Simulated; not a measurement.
Start from ZrC in the rock salt structure (space group Fm-3m, No. 225; a = 4.709 Å; relaxed with 0.1 eV smearing). Axes: x, y, z lie along the cube axes.

All numbers come from PBE, no spin-orbit coupling.

Strains are applied to the cell and any free atomic positions relax; under biaxial strain the out-of-plane vector relaxes too.

One change was made to it. Results:

| quantity | base | after |
|---|---|---|
| energy relative to the base (free energy F) | 0 meV/atom | +1.1 meV/atom |
| shortest interatomic distance | 2.354 Å | 2.343 Å |
| pressure (mean of the normal stresses, compression positive) | 0.0 GPa | 1.8 GPa |

Task: What was done to the base?
A. biaxial strain +3.00 %, plane normal [001], relaxed out of plane
B. biaxial strain −2.00 %, plane normal [001], relaxed out of plane
C. biaxial strain +2.50 %, plane normal [001], relaxed out of plane
D. biaxial strain −0.50 %, plane normal [001], relaxed out of plane

Result: D, biaxial strain −0.50 %, plane normal [001], relaxed out of plane. For comparison, the energy relative to the base in the other runs: biaxial strain −2.00 %, plane normal [001], relaxed out of plane gives +18 meV/atom; biaxial strain +3.00 %, plane normal [001], relaxed out of plane gives +34 meV/atom; biaxial strain +2.50 %, plane normal [001], relaxed out of plane gives +24 meV/atom.

No phonon test of stability was made. All final runs are without spin polarisation.
